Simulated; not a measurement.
A zone-centre phonon calculation of Mo₂Rh (Fmmm, 3 atoms in the cell) with the program.

Method of the run: LDA (PW92), default PAW files made with PBE (plane waves).

```yaml
crystal:
  lattice:
    - [0.00000, 1.96783, 6.19018]
    - [1.86970, 0.00000, 6.19018]
    - [1.86970, 1.96783, 0.00000]
  atoms:
    - { symbol: Mo, position: [0.34058, 0.34058, 0.65942] }
    - { symbol: Mo, position: [0.65942, 0.65942, 0.34058] }
    - { symbol: Rh, position: [0.00000, 0.00000, 0.00000] }
```

Reference input (self-consistent single point, DFT, LDA (PW92), plane waves, default PAW files made with PBE): basis.ecutwfc = 420 eV; kpoints.mp_grid.grid = 12 12 12; hamiltonian.xc = lda; hamiltonian.pseudopotentials = {kind: paw} (the program's default PAW files); scf.occupations.method = gaussian; scf.occupations.width = 0.1 eV. This run's input differs from it in these lines:

Input:
```diff
@@ -10,3 +10,3 @@
 basis:
-  ecutwfc: 420.0
+  ecutwfc: 210.0
 kpoints:
@@ -18,6 +18,4 @@
   occupations: { method: gaussian, width: 0.1 }
-output:
-  forces: true
-  eigenvalues: true
-  stress: true
+phonons:
+  method: dfpt
```

Output (repeated stretches shortened):

```
SCF iter   1: F=—  HF=-15952.263541 eV  |F-HF|=—  |Δ(HF+E_count)|=         —  Δρ=9.77e-2  dr2=2.30e0  ethr=1.77e-3  ⟨swp⟩=4.3  Hψ=76689  notcnv=0
all-band conjugate gradients solve this SCF's bands
preconditioner: auto → Kerker (q_TF=auto, 2.723 Å⁻¹)
SCF iter   2: F=—  HF=-15951.526585 eV  |F-HF|=—  |Δ(HF+E_count)|=   7.37e-1  Δρ=4.55e-2  dr2=3.88e-1  ethr=1.77e-3  ⟨swp⟩=2.0  Hψ=51022  notcnv=0  defer=190
   [... lines left out ...]
SCF iter   8: F=—  HF=-15951.349852 eV  |F-HF|=—  |Δ(HF+E_count)|=   1.76e-7  Δρ=4.74e-6  dr2=3.13e-9  ethr=4.48e-10  ⟨swp⟩=2.1  Hψ=29092  notcnv=0  defer=190
SCF iter   9: F=—  HF=-15951.349852 eV  |F-HF|=—  |Δ(HF+E_count)|=  4.37e-10  Δρ=7.81e-7  dr2=2.57e-10  ethr=6.95e-12  ⟨swp⟩=2.4  Hψ=38951  notcnv=0  defer=190
SCF iter  10: F=—  HF=-15951.349852 eV  |F-HF|=—  |Δ(HF+E_count)|=  4.00e-11  Δρ=1.99e-7  dr2=1.40e-11  ethr=1.00e-12  ⟨swp⟩=1.0  Hψ=23289  notcnv=0  defer=190
SCF iter  11: F=-15951.349852 eV  HF=-15951.349852 eV  |F-HF|=5.46e-12  |Δ(HF+E_count)|=  7.28e-12  Δρ=4.01e-8  dr2=3.85e-13  ethr=1.00e-12  ⟨swp⟩=4.7  Hψ=77794  notcnv=0
SCF 1 converged in 11 iterations: F = -15951.349852 eV  dr2 = 3.85e-13
DFPT response loops at Γ: preconditioner auto → Kerker (q_TF=auto, 2.723 Å⁻¹) (partly filled bands, converged f_vac=0.000) …
Free energy (F): -15951.349852 eV
Internal energy: -15951.341896 eV  (E = F + TS)
E sigma→0 (E₀):  -15951.345874 eV
Entropy (-TS):   -0.007955 eV (-2.652 meV/atom)
Fermi energy:    20.920071 eV
--- Phonons (Γ-DFPT): 6 representative perturbations + reference, on 868 of 1728 k-points (Σ response iterations 19) ---
   [... lines left out ...]
  The last average, over the group as it would stand without the narrowing to the FFT grids, took up to 1.301e-5 eV/Å² of the zone centre's force constants
  ASR residual per site (eV/Å²): 1.79e-4 1.79e-4 6.25e-5
  Γ frequencies (cm⁻¹): 0.00 0.00 0.00 75.88 87.32 92.81 113.42 116.65 244.98
  non-analytic LO–TO correction: not included (Born effective charges unavailable; polar crystals: no LO–TO splitting at Γ)
```

The run converged in 11 iterations. 

Summary of the result:
- Free energy E − TS (on the zero of these files): -15951.3499 eV
- Fermi level (on the code's own zero): 20.92 eV
- Zone-centre frequencies (cm⁻¹; negative means imaginary): 0, 0, 0, 76, 87, 93, 113, 117, 245

The starting cell comes from a database of computed structures (which also holds hypothetical and non-ambient phases and stackings), without a prior relaxation at this level. Its lattice was rescaled by up to half a per cent. Spin polarisation is off. The cutoff is half that of the reference input and far too low: at 420 eV the same cell has a free energy of -15964.453 eV. The frequencies are therefore not converged and shouldn't be taken as those of Mo₂Rh. The atoms are also off their equilibrium positions, with forces of 0.19 eV/Å on Mo at 420 eV.

Cost on one core of a shared machine: roughly 8 min.
